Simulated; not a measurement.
Output of an unnamed-code run (abridged):

```
WARN dft: RAYON_NUM_THREADS=1 ignored (pool sized by the plan → 1); use --threads N
Pseudopotentials: kind: paw
Pseudopotential: In, paw, valence charge 13
Pseudopotential: Cl, paw, valence charge 7
Crystal: 4 atoms, lattice volume = 118.935 Å³
Basis set: ecut = 420 eV, 2337 PW (Γ)
Bands: 24, of which v1, the nominal top of the filled ones, is band 20 counted from 1 (19 counted from 0)
Symmetry: 8 space group operations
Space group: Cmcm (ITA 63), of the structure as read, at distance tolerance 4.9e-5 Å
k-points: 52 of 216
PAW frozen core: In, regenerated for the run's functional, and the local potential with it
PAW frozen core: Cl, regenerated for the run's functional, and the local potential with it
Initial density: superposition of atomic densities (neutral atoms: chi_scale 0, normalization atom), corrected by the library's trained network
Initial wavefunctions: pseudopotential atomic-orbital guess
Eigensolver: davidson
Functional: x = slater, c = lda
SCF iter   1: F=—  HF=-13005.389322 eV  |F-HF|=—  |Δ(HF+E_count)|=         —  Δρ=6.80e-3  dr2=6.58e-2  ethr=1.77e-3  ⟨swp⟩=4.9  Hψ=4728  notcnv=0  defer=93
all-band conjugate gradients solve this SCF's bands
preconditioner: auto → Resta (q_TF=auto, 2.275 Å⁻¹)
SCF iter   2: F=—  HF=-13005.365439 eV  |F-HF|=—  |Δ(HF+E_count)|=   2.39e-2  Δρ=2.92e-3  dr2=9.36e-3  ethr=1.64e-4  ⟨swp⟩=2.8  Hψ=2401  notcnv=0  defer=102
SCF iter   3: F=—  HF=-13005.362376 eV  |F-HF|=—  |Δ(HF+E_count)|=   3.06e-3  Δρ=7.32e-4  dr2=6.05e-4  ethr=2.34e-5  ⟨swp⟩=2.1  Hψ=2200  notcnv=0  defer=104
SCF iter   4: F=—  HF=-13005.362238 eV  |F-HF|=—  |Δ(HF+E_count)|=   1.38e-4  Δρ=1.89e-4  dr2=5.08e-5  ethr=1.51e-6  ⟨swp⟩=2.9  Hψ=2146  notcnv=0  defer=102
SCF iter   5: F=—  HF=-13005.362231 eV  |F-HF|=—  |Δ(HF+E_count)|=   6.72e-6  Δρ=4.90e-5  dr2=3.70e-6  ethr=1.27e-7  ⟨swp⟩=2.2  Hψ=2288  notcnv=0  defer=1
SCF iter   6: F=—  HF=-13005.362232 eV  |F-HF|=—  |Δ(HF+E_count)|=   1.13e-6  Δρ=9.43e-6  dr2=1.34e-7  ethr=9.24e-9  ⟨swp⟩=2.4  Hψ=2320  notcnv=0  defer=1
SCF iter   7: F=-13005.362232 eV  HF=-13005.362232 eV  |F-HF|=9.58e-9  |Δ(HF+E_count)|=   1.41e-8  Δρ=3.17e-6  dr2=1.46e-8  ethr=2.50e-10  ⟨swp⟩=6.8  Hψ=6069  notcnv=0
SCF 1 converged in 7 iterations: F = -13005.362232 eV  dr2 = 1.46e-8
SCF converged after 7 iterations
Free energy (F): -13005.362232 eV
Harris-Foulkes:  -13005.362232 eV  (|F-HF|=9.58e-9)
Internal energy: -13005.362232 eV  (E = F + TS)
E sigma→0 (E₀):  -13005.362232 eV
Fermi energy:    4.674941 eV
--- Per-component energies (eV) ---
  E_band       = -195.547197
  E_kinetic    = 798.051952
  E_local      = -3075.696563  (includes V_loc(G=0)·N_el)
  E_nonlocal   = 798.987866
  E_hartree    = 1156.019698
  E_xc         = -638.136951
  E_vxc        = -443.238393  (∫ρ·V_xc dr)
  E_paw        = -9270.644052  (= ΣΔE_a)
  E_vpaw       = -585.695905  (= ΣTr[D̂ρ^β])
  E_aug_tail   = 0.000250  (compensation charges beyond the density's cutoff)
  E_ewald      = -2774.894488
  E_core_change = 0.950056  (= ΣΔE_core)
  E_smearing   = -0.000000  (= −TS)
  E_closure    = -0.000000  (closes the sum)
  Σ components = -13005.362232   (vs F -13005.362232, Δ=0.00e0)
--- Forces (eV/Å), atoms counted from 1 ---
  atom   1  In     0.00000000     0.19314092     0.00000000
  atom   2  In    -0.00000000    -0.19314092     0.00000000
  atom   3  Cl     0.00000000     0.00060923     0.00000000
  atom   4  Cl    -0.00000000    -0.00060923     0.00000000
  max |Σ_I F_I| component: 3.47e-17 eV/Å
--- Stress (GPa, compression-positive) ---
       -2.928490      -0.000000       0.000000
       -0.000000      -2.792078      -0.000000
        0.000000      -0.000000      -3.031370
  P = ⅓ Tr σ = -2.9173 GPa (-29.173 kbar)
  The stress holds the Pulay correction. Without it, at fixed plane waves, as pw.x and ABINIT print it: P = -2.9293 GPa
--- Band table (eV; the first three rows and the last of 52) ---
  k-point 0: bands = ["-10.2645", "-10.0410", "-9.0721", "-9.0563", "-9.0245", "-9.0130", "-8.9994", "-8.9921", "-8.9754", "-8.9738", "-8.9101", "-8.7608", "0.1028", "0.5050", "0.7213", "1.1697", "1.4247", "1.9756", "2.0530", "3.7633", "8.1600", [...]
  k-point 1: bands = ["-10.2278", "-10.0339", "-9.0699", "-9.0543", "-9.0193", "-9.0181", "-9.0094", "-8.9851", "-8.9736", "-8.9710", "-8.9149", "-8.7798", "0.0207", "0.0720", "0.6041", "1.4866", "1.5155", "2.0109", "2.4210", "3.8099", "7.8345", [...]
  k-point 2: bands = ["-10.1417", "-10.0292", "-9.0631", "-9.0516", "-9.0290", "-9.0229", "-9.0032", "-8.9770", "-8.9742", "-8.9685", "-8.9151", "-8.8290", "-0.4069", "-0.3508", "0.8657", "1.6143", "1.7395", "2.0496", "3.0566", "3.8644", "6.9030", [...]
  k-point 51: bands = ["-10.0411", "-10.0411", "-9.0292", "-9.0292", "-9.0223", "-9.0223", "-8.9794", "-8.9794", "-8.9755", "-8.9755", "-8.9448", "-8.9448", "-0.9037", "-0.9037", "1.9357", "1.9357", "2.0232", "2.0232", "3.6863", "3.6863", "6.4685", [...]
```

The structure:

```xyz
4
Lattice="2.1743 -6.1382 0.0000 2.1743 6.1382 0.0000 0.0000 0.0000 4.4559" Properties=species:S:1:pos:R:3 pbc="T T T"
In     2.1743     1.3467     3.3419
In     2.1743    -1.3467     1.1140
Cl     2.1743    -4.1792     1.1140
Cl     2.1743     4.1792     3.3419
```

### Question
What input produced this log?

### Answer
Other spellings and defaults could give the same log, and not every line can be read from it. The input that was run (DFT, LDA (PW92), plane waves, default PAW files made with PBE):

Unnamed-code input:
```yaml
# InCl
crystal:
  lattice:
    - [2.17425200, -6.13817300, 0.00000000]
    - [2.17425200, 6.13817300, 0.00000000]
    - [0.00000000, 0.00000000, 4.45586800]
  atoms:
    - { symbol: In, position: [0.39030000, 0.60970000, 0.75000000] }
    - { symbol: In, position: [0.60970000, 0.39030000, 0.25000000] }
    - { symbol: Cl, position: [0.84043000, 0.15957000, 0.25000000] }
    - { symbol: Cl, position: [0.15957000, 0.84043000, 0.75000000] }
basis:
  ecutwfc: 420.0
kpoints:
  mp_grid: { grid: [6, 6, 6] }
hamiltonian:
  xc: lda
  pseudopotentials: { kind: paw }
scf:
  occupations: { method: fixed }
output:
  forces: true
  eigenvalues: true
  stress: true
```

The starting cell comes from a database of computed structures (which also holds hypothetical and non-ambient phases and stackings), without a prior relaxation at this level. Its lattice was rescaled by up to half a per cent. The unnamed code's pressure includes its estimate of the finite-basis (Pulay) stress.

The unnamed code is a program for electronic structure.
